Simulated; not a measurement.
Si vacancy + P on the Si site + P on the Si site in silicon. Calculation: PBE, PAW (plane waves to 420 eV).

The input as run:

Input:
```yaml
crystal:
  lattice:
    - [10.94, 0.0, 0.0]
    - [0.0, 10.94, 0.0]
    - [0.0, 0.0, 10.94]
  atoms:
    - { symbol: Si, position: [0.0012392056, 0.2550729765, 0.2483241159] }
    - { symbol: P, position: [0.1209814809, 0.1284729958, 0.1263671554] }
    - { symbol: Si, position: [0.1244123099, 0.3755543845, 0.3748448789] }
    - { symbol: Si, position: [0.2523313869, -0.002002263, 0.2545425639] }
    - { symbol: Si, position: [0.2533451766, 0.2538302881, -0.0020537759] }
    - { symbol: Si, position: [0.375509784, 0.1250522728, 0.3756435622] }
    - { symbol: Si, position: [0.3754215517, 0.375463547, 0.1255331067] }
    - { symbol: Si, position: [0.0003300079, -0.0003541042, 0.5006651988] }
    - { symbol: Si, position: [-0.0035555675, 0.2535298458, 0.7522310171] }
    - { symbol: Si, position: [0.1243101874, 0.1251613996, 0.6245817977] }
    - { symbol: Si, position: [0.1242625167, 0.3752033535, 0.8746974275] }
    - { symbol: Si, position: [0.2544763413, 0.0007402309, 0.7530811907] }
    - { symbol: Si, position: [0.2507445579, 0.25012762, 0.4996742224] }
    - { symbol: Si, position: [0.3774020622, 0.1236384419, 0.8702612696] }
    - { symbol: Si, position: [0.3747185432, 0.3748644312, 0.6257610438] }
    - { symbol: Si, position: [0.0001527677, 0.4994803748, 0.0006192222] }
    - { symbol: Si, position: [-0.0020924315, 0.746622801, 0.2462190522] }
    - { symbol: Si, position: [0.124684783, 0.6255895271, 0.1254794586] }
    - { symbol: Si, position: [0.1241800491, 0.8750318147, 0.37505876] }
    - { symbol: Si, position: [0.2506318709, 0.5000173918, 0.250526518] }
    - { symbol: Si, position: [0.2551052355, 0.7480115707, -0.0002490554] }
    - { symbol: Si, position: [0.3743887532, 0.6253626581, 0.3745857043] }
    - { symbol: Si, position: [0.3723969067, 0.8734997892, 0.1295883092] }
    - { symbol: Si, position: [0.0002332391, 0.4998884151, 0.4992190181] }
    - { symbol: Si, position: [-0.0006330496, 0.7551212623, 0.7481422515] }
    - { symbol: Si, position: [0.1252504991, 0.6242173629, 0.625038907] }
    - { symbol: P, position: [0.1265962379, 0.8779090086, 0.8793668069] }
    - { symbol: Si, position: [0.2506275909, 0.500497366, 0.7501885236] }
    - { symbol: Si, position: [0.2507198663, 0.7500454295, 0.5003956174] }
    - { symbol: Si, position: [0.3754152604, 0.6244864101, 0.875490478] }
    - { symbol: Si, position: [0.3748100652, 0.8746564153, 0.6257229514] }
    - { symbol: Si, position: [0.4998930295, 0.0006587414, 0.0004810422] }
    - { symbol: Si, position: [0.499820127, 0.2494517561, 0.2505863947] }
    - { symbol: Si, position: [0.624269747, 0.1246806445, 0.1252037819] }
    - { symbol: Si, position: [0.6245639558, 0.3746639409, 0.3756113217] }
    - { symbol: Si, position: [0.7507233984, 0.0003801187, 0.2499051902] }
    - { symbol: Si, position: [0.7496005379, 0.2493167028, -0.0002243201] }
    - { symbol: Si, position: [0.8747810587, 0.1243645241, 0.3745256377] }
    - { symbol: Si, position: [0.8750555699, 0.3744898405, 0.1256429881] }
    - { symbol: Si, position: [0.5001364115, -0.0007159203, 0.4996183792] }
    - { symbol: Si, position: [0.5003315426, 0.2503836335, 0.7493521657] }
    - { symbol: Si, position: [0.6256039091, 0.1244733024, 0.6251861932] }
    - { symbol: Si, position: [0.6250461104, 0.3755490521, 0.8756109011] }
    - { symbol: Si, position: [0.7491909235, 0.000047737, 0.7501410707] }
    - { symbol: Si, position: [0.7507104614, 0.2501012593, 0.4995977866] }
    - { symbol: Si, position: [0.8762916013, 0.1197388029, 0.8758549154] }
    - { symbol: Si, position: [0.8749604385, 0.3746894779, 0.624239214] }
    - { symbol: Si, position: [0.5000141854, 0.5008168078, -0.0000969961] }
    - { symbol: Si, position: [0.5007980145, 0.7499132562, 0.2501800912] }
    - { symbol: Si, position: [0.6256131153, 0.6246989643, 0.125458532] }
    - { symbol: Si, position: [0.6243797104, 0.8746963903, 0.3745529581] }
    - { symbol: Si, position: [0.7498671189, 0.4992890534, 0.250392023] }
    - { symbol: Si, position: [0.7505628976, 0.7503953215, -0.0004512778] }
    - { symbol: Si, position: [0.8747260155, 0.6252769159, 0.3757245927] }
    - { symbol: Si, position: [0.8757566888, 0.873042893, 0.1199328052] }
    - { symbol: Si, position: [0.4994283833, 0.4997017103, 0.5005109424] }
    - { symbol: Si, position: [0.4999203848, 0.7501097573, 0.749188582] }
    - { symbol: Si, position: [0.6248534248, 0.6244105782, 0.6255548712] }
    - { symbol: Si, position: [0.6241886782, 0.8748802045, 0.8749352669] }
    - { symbol: Si, position: [0.7508220025, 0.4999854912, 0.7500297629] }
    - { symbol: Si, position: [0.7497828376, 0.74963056, 0.5007022386] }
    - { symbol: Si, position: [0.8749262105, 0.6242802985, 0.874608376] }
    - { symbol: Si, position: [0.8757869348, 0.875239629, 0.6250098023] }
  host:
    repeats: [2, 2, 2]
    atoms:
      - { symbol: Si, position: [0.0, 0.0, 0.0] }
      - { symbol: Si, position: [0.0, 0.5, 0.5] }
      - { symbol: Si, position: [0.25, 0.25, 0.25] }
      - { symbol: Si, position: [0.25, 0.75, 0.75] }
      - { symbol: Si, position: [0.5, 0.0, 0.5] }
      - { symbol: Si, position: [0.5, 0.5, 0.0] }
      - { symbol: Si, position: [0.75, 0.25, 0.75] }
      - { symbol: Si, position: [0.75, 0.75, 0.25] }
basis:
  ecutwfc: 420
  ecutrho_ratio: 4
  xc_grid: 2
kpoints:
  mp_grid: { grid: [2, 2, 2], shift: [0.5, 0.5, 0.5] }
hamiltonian:
  xc: pbe
  dispersion: none
  pseudopotentials: { kind: paw }
scf:
  n_extra_bands: 10
  occupations: { method: fermi_dirac, width: 0.01 }
relax:
  f_tol: 0.02
  max_steps: 90
checkpoint:
  write: qp0m0.run
  write_every: 1000
output:
  forces: true
```

Output (later SCF tables left out, long numbers rounded):

```
Relaxation: its limit of steps is 90 (relax.max_steps)
WARN dft: RAYON_NUM_THREADS=4 ignored (pool sized by the plan → 4); use --threads N
Pseudopotentials: kind: paw
Pseudopotential: Si, paw, valence charge 4
Pseudopotential: P, paw, valence charge 5
Functional definition: PBE
Crystal: 63 atoms, lattice volume = 1309.339 Å³
Basis set: ecut = 420 eV, 25677 PW (Γ), exchange–correlation on 150×150×150 points (8 copies of the dense FFT grid, shifted against one another)
Bands: 137, of which v1, the nominal top of the filled ones, is band 127 counted from 1 (126 counted from 0)
Symmetry: 1 space group operations
Space group: P1 (ITA 1), of the structure as read, at distance tolerance 1.1e-4 Å
k-points: 4 of 8 (time reversal used)
Initial density: superposition of atomic densities (neutral atoms: chi_scale 0, normalization atom), corrected by the library's trained network
Initial wavefunctions: pseudopotential atomic-orbital guess
Eigensolver: davidson
Functional: x = pbe(κ = 0.804, μ = 0.219515), c = pbe(β = 0.066725)
SCF iter   1: F=—  HF=-40293.268400 eV  |F-HF|=—  |Δ(HF+E_count)|=         —  Δρ=1.90e-3  dr2=1.08e-1  ethr=1.77e-3  ⟨swp⟩=10.0  Hψ=3249  notcnv=0
all-band conjugate gradients solve this SCF's bands
preconditioner: auto → Resta (q_TF=auto, 2.076 Å⁻¹)
SCF iter   2: F=—  HF=-40293.247631 eV  |F-HF|=—  |Δ(HF+E_count)|=   2.08e-2  Δρ=1.01e-3  dr2=2.66e-2  ethr=4.26e-5  ⟨swp⟩=4.0  Hψ=1038  notcnv=0  defer=16
SCF iter   3: F=—  HF=-40293.245628 eV  |F-HF|=—  |Δ(HF+E_count)|=   2.00e-3  Δρ=2.38e-4  dr2=1.71e-3  ethr=1.05e-5  ⟨swp⟩=3.5  Hψ=1063  notcnv=0  defer=16
SCF iter   4: F=—  HF=-40293.245013 eV  |F-HF|=—  |Δ(HF+E_count)|=   6.15e-4  Δρ=1.09e-4  dr2=5.21e-4  ethr=6.73e-7  ⟨swp⟩=2.5  Hψ=962  notcnv=0  defer=16
SCF iter   5: F=—  HF=-40293.245032 eV  |F-HF|=—  |Δ(HF+E_count)|=   1.86e-5  Δρ=3.76e-5  dr2=7.06e-5  ethr=2.05e-7  ⟨swp⟩=3.2  Hψ=955  notcnv=0  defer=16
SCF iter   6: F=-40293.245041 eV  HF=-40293.245039 eV  |F-HF|=1.91e-6  |Δ(HF+E_count)|=   7.32e-6  Δρ=1.52e-5  dr2=5.62e-6  ethr=3.94e-9  ⟨swp⟩=4.0  Hψ=2531  notcnv=0
SCF 1 converged in 6 iterations: F = -40293.245041 eV  dr2 = 5.62e-6
relax step   1: F+E_penalty+E_count = -40293.24504100 eV  Δ(F+E_penalty+E_count) = +0.000e0 eV  max|allowed force component| = 1.034e0 eV/Å  Δτ_max = 0.0000 Å  (6 SCF iters, dr2 threshold 1.00e-5 eV, accepted)
relax step   2: F+E_penalty+E_count = -40293.89085114 eV  Δ(F+E_penalty+E_count) = -6.458e-1 eV  max|allowed force component| = 3.681e-1 eV/Å  Δτ_max = 0.1952 Å  (6 SCF iters, dr2 threshold 6.68e-5 eV, accepted)
relax step   3: F+E_penalty+E_count = -40294.00663003 eV  Δ(F+E_penalty+E_count) = -1.158e-1 eV  max|allowed force component| = 1.797e-1 eV/Å  Δτ_max = 0.0692 Å  (6 SCF iters, dr2 threshold 8.47e-6 eV, accepted)
relax step   4: F+E_penalty+E_count = -40294.07276642 eV  Δ(F+E_penalty+E_count) = -6.614e-2 eV  max|allowed force component| = 9.980e-2 eV/Å  Δτ_max = 0.2000 Å  (6 SCF iters, dr2 threshold 4.09e-6 eV, accepted)
relax step   5: F+E_penalty+E_count = -40294.08085790 eV  Δ(F+E_penalty+E_count) = -8.091e-3 eV  max|allowed force component| = 5.899e-2 eV/Å  Δτ_max = 0.0769 Å  (5 SCF iters, dr2 threshold 2.37e-6 eV, accepted)
relax step   6: F+E_penalty+E_count = -40294.08478950 eV  Δ(F+E_penalty+E_count) = -3.932e-3 eV  max|allowed force component| = 2.620e-2 eV/Å  Δτ_max = 0.0227 Å  (5 SCF iters, dr2 threshold 1.07e-6 eV, accepted)
relax step   7: F+E_penalty+E_count = -40294.08513872 eV  Δ(F+E_penalty+E_count) = -3.492e-4 eV  max|allowed force component| = 5.796e-3 eV/Å  Δτ_max = 0.0112 Å  (5 SCF iters, accepted)
SCF converged after 5 iterations
Stability not checked: this state was not tested for a lower state beside it, because too few of the mixer's solves of this state at the end of the SCF gave a …
Free energy (F): -40294.085139 eV
Harris-Foulkes:  -40294.085139 eV  (|F-HF|=2.09e-9)
Internal energy: -40294.085139 eV  (E = F + TS)
E sigma→0 (E₀):  -40294.085139 eV
Fermi energy:    5.982811 eV
--- Per-component energies (eV) ---
  E_band       = 217.761800
  E_kinetic    = 2566.046961
  E_local      = -1898.150786  (includes V_loc(G=0)·N_el)
  E_nonlocal   = 1639.891883
  E_hartree    = 512.144014
  E_xc         = -3473.165186
  E_vxc        = -2951.357154  (∫ρ·V_xc dr)
  E_paw        = -32414.663103  (= ΣΔE_a)
  E_vpaw       = -162.957251  (= ΣTr[D̂ρ^β])
  E_aug_tail   = 0.000392  (compensation charges beyond the density's cutoff)
  E_ewald      = -7226.189314
  E_smearing   = -0.000000  (= −TS)
  E_closure    = -0.000000  (closes the sum)
  Σ components = -40294.085139   (vs F -40294.085139, Δ=0.00e0)
  [band-id]    e_kinetic+e_local+e_nonlocal+2·e_hartree+e_vxc+e_vpaw+e_augmentation_tail = 217.762073   (vs E_band 217.761800, Δ=2.73e-4)
--- Forces (eV/Å), atoms counted from 1 ---
  atom   1  Si    -0.00512098    -0.00133187    -0.00166550
  atom   2  P      0.00395214     0.00120032     0.00166813
  atom   3  Si    -0.00430871    -0.00174331    -0.00151699
  atom   4  Si    -0.00469337     0.00191339    -0.00333846
  atom   5  Si    -0.00579555    -0.00408677     0.00131648
  atom   6  Si     0.00033796    -0.00069371     0.00126334
  atom   7  Si     0.00122115     0.00110879    -0.00090481
  atom   8  Si    -0.00202532    -0.00060301     0.00029337
  atom   9  Si    -0.00056043    -0.00141816     0.00147374
  atom  10  Si    -0.00091381     0.00053046    -0.00164542
  atom  11  Si    -0.00146267     0.00180513    -0.00010005
  atom  12  Si    -0.00502509    -0.00159433     0.00356844
  atom  13  Si    -0.00002746     0.00151318    -0.00039266
  atom  14  Si     0.00529571     0.00425788    -0.00442203
  atom  15  Si     0.00168211    -0.00062926     0.00112528
  atom  16  Si    -0.00231853     0.00010766    -0.00020166
  atom  17  Si    -0.00115057     0.00101559    -0.00066875
  atom  18  Si    -0.00191366    -0.00094346    -0.00063504
  atom  19  Si    -0.00147666     0.00063927     0.00103266
  atom  20  Si     0.00009401    -0.00023574     0.00140050
  atom  21  Si    -0.00446113     0.00277766    -0.00042676
  atom  22  Si     0.00243931     0.00094824    -0.00091377
  atom  23  Si     0.00451571    -0.00360733     0.00381345
  atom  24  Si    -0.00097335     0.00029730    -0.00023529
  atom  25  Si    -0.00433653     0.00119209     0.00064204
  atom  26  Si    -0.00416451     0.00141329     0.00202843
  atom  27  P      0.00352392    -0.00129062    -0.00163398
  atom  28  Si     0.00028992     0.00037509    -0.00144394
  atom  29  Si    -0.00058475    -0.00141420     0.00076986
  atom  30  Si     0.00035962    -0.00088731     0.00046669
  atom  31  Si     0.00152270     0.00025471    -0.00119327
  atom  32  Si    -0.00043825    -0.00029227     0.00045528
  atom  33  Si    -0.00053680    -0.00010185     0.00128106
  atom  34  Si    -0.00001116    -0.00159844    -0.00202440
  atom  35  Si    -0.00061350     0.00184856     0.00120107
  atom  36  Si     0.00207023     0.00002675     0.00077755
  atom  37  Si     0.00268308     0.00021719     0.00078050
  atom  38  Si     0.00182306    -0.00045021     0.00086640
  atom  39  Si     0.00135819     0.00139303    -0.00026683
  atom  40  Si     0.00250931     0.00046553    -0.00017220
  atom  41  Si    -0.00034275    -0.00050497     0.00017414
  atom  42  Si    -0.00010603     0.00046515     0.00094787
  atom  43  Si     0.00014330    -0.00044143    -0.00131184
  atom  44  Si     0.00245693    -0.00042276    -0.00051266
  atom  45  Si     0.00199259    -0.00084662    -0.00108165
  atom  46  Si     0.00061109    -0.00190000    -0.00089220
  atom  47  Si     0.00199717     0.00018312    -0.00012059
  atom  48  Si     0.00197852     0.00050217     0.00013042
  atom  49  Si    -0.00044392     0.00058438    -0.00091257
  atom  50  Si     0.00004762     0.00021890     0.00124074
  atom  51  Si    -0.00006199    -0.00123126    -0.00007006
  atom  52  Si     0.00284754    -0.00080061     0.00012172
  atom  53  Si     0.00205062    -0.00020416    -0.00062449
  atom  54  Si     0.00130308    -0.00028469     0.00015667
  atom  55  Si    -0.00008961     0.00204851     0.00008117
  atom  56  Si    -0.00346306    -0.00022614     0.00015098
  atom  57  Si    -0.00013386    -0.00103349    -0.00074407
  atom  58  Si    -0.00081189    -0.00139172    -0.00164708
  atom  59  Si    -0.00031002     0.00198914     0.00136699
  atom  60  Si     0.00229957     0.00111756     0.00020293
  atom  61  Si     0.00235222     0.00079970     0.00096401
  atom  62  Si     0.00173204    -0.00067479     0.00076485
  atom  63  Si     0.00119960    -0.00033296    -0.00079958
  max |Σ_I F_I| component: 1.41e-5 eV/Å
--- Band table ---
  band table: none
--- Relaxed structure (7 steps of the walk, 7 accepted, 0 SCFs on fresh bases) ---
  F+E_penalty+E_count = -40294.08513872 eV   max|allowed force component| = 5.796e-3 eV/Å
  atoms:
    - { symbol: Si, position: [0.008035, 0.249548, 0.249611] }
    - { symbol: P, position: [0.121413, 0.123189, 0.123236] }
    - { symbol: Si, position: [0.127167, 0.376760, 0.376833] }
    - { symbol: Si, position: [0.248743, 0.009057, 0.248198] }
    - { symbol: Si, position: [0.248754, 0.248157, 0.009130] }
    - { symbol: Si, position: [0.375207, 0.127068, 0.378508] }
    - { symbol: Si, position: [0.375203, 0.378466, 0.127139] }
    - { symbol: Si, position: [-0.000522, 6.09553e-05, 0.500102] }
    - { symbol: Si, position: [-0.003570, 0.232703, 0.767473] }
    - { symbol: Si, position: [0.123047, 0.120849, 0.630887] }
    - { symbol: Si, position: [0.123068, 0.369279, 0.879314] }
    - { symbol: Si, position: [0.248728, -0.008953, 0.752026] }
    - { symbol: Si, position: [0.248527, 0.248963, 0.505070] }
    - { symbol: Si, position: [0.370354, 0.121801, 0.878369] }
    - { symbol: Si, position: [0.376320, 0.373694, 0.626466] }
    - { symbol: Si, position: [-0.000510, 0.500047, 0.000116] }
    - { symbol: Si, position: [-0.003543, 0.767404, 0.232746] }
    - { symbol: Si, position: [0.123080, 0.630815, 0.120909] }
    - { symbol: Si, position: [0.123065, 0.879252, 0.369343] }
    - { symbol: Si, position: [0.248524, 0.505004, 0.249046] }
    - { symbol: Si, position: [0.248747, 0.751959, -0.008913] }
    - { symbol: Si, position: [0.376320, 0.626409, 0.373761] }
    - { symbol: Si, position: [0.370368, 0.878291, 0.121862] }
    - { symbol: Si, position: [-0.000606, 0.500054, 0.500117] }
    - { symbol: Si, position: [0.008016, 0.750567, 0.750625] }
    - { symbol: Si, position: [0.127158, 0.623356, 0.623402] }
    - { symbol: P, position: [0.121405, 0.876923, 0.876995] }
    - { symbol: Si, position: [0.248519, 0.495101, 0.751184] }
    - { symbol: Si, position: [0.248529, 0.751135, 0.495157] }
    - { symbol: Si, position: [0.375208, 0.621645, 0.873086] }
    - { symbol: Si, position: [0.375190, 0.873048, 0.621713] }
    - { symbol: Si, position: [0.500205, 5.13131e-05, 0.000110] }
    - { symbol: Si, position: [0.498140, 0.254226, 0.254274] }
    - { symbol: Si, position: [0.619598, 0.128492, 0.128557] }
    - { symbol: Si, position: [0.627869, 0.376762, 0.376820] }
    - { symbol: Si, position: [0.750813, 0.003629, 0.245303] }
    - { symbol: Si, position: [0.750786, 0.245275, 0.003702] }
    - { symbol: Si, position: [0.877233, 0.125680, 0.372990] }
    - { symbol: Si, position: [0.877243, 0.372935, 0.125740] }
    - { symbol: Si, position: [0.502531, 5.07515e-05, 0.500111] }
    - { symbol: Si, position: [0.499061, 0.247416, 0.752751] }
    - { symbol: Si, position: [0.627444, 0.124005, 0.627761] }
    - { symbol: Si, position: [0.627436, 0.372399, 0.876173] }
    - { symbol: Si, position: [0.750800, -0.003509, 0.754912] }
    - { symbol: Si, position: [0.752534, 0.249702, 0.501556] }
    - { symbol: Si, position: [0.873601, 0.096428, 0.903784] }
    - { symbol: Si, position: [0.878293, 0.368218, 0.631955] }
    - { symbol: Si, position: [0.502530, 0.500053, 0.000113] }
    - { symbol: Si, position: [0.499074, 0.752685, 0.247487] }
    - { symbol: Si, position: [0.627445, 0.627709, 0.124052] }
    - { symbol: Si, position: [0.627457, 0.876116, 0.372454] }
    - { symbol: Si, position: [0.752529, 0.501499, 0.249749] }
    - { symbol: Si, position: [0.750805, 0.754831, -0.003472] }
    - { symbol: Si, position: [0.878307, 0.631895, 0.368266] }
    - { symbol: Si, position: [0.873626, 0.903681, 0.096447] }
    - { symbol: Si, position: [0.500348, 0.500057, 0.500116] }
    - { symbol: Si, position: [0.498133, 0.745903, 0.745948] }
    - { symbol: Si, position: [0.627868, 0.623358, 0.623411] }
    - { symbol: Si, position: [0.619610, 0.871612, 0.871674] }
    - { symbol: Si, position: [0.752520, 0.498605, 0.750473] }
    - { symbol: Si, position: [0.752540, 0.750413, 0.498668] }
    - { symbol: Si, position: [0.877239, 0.627154, 0.874486] }
    - { symbol: Si, position: [0.877238, 0.874450, 0.627229] }
```
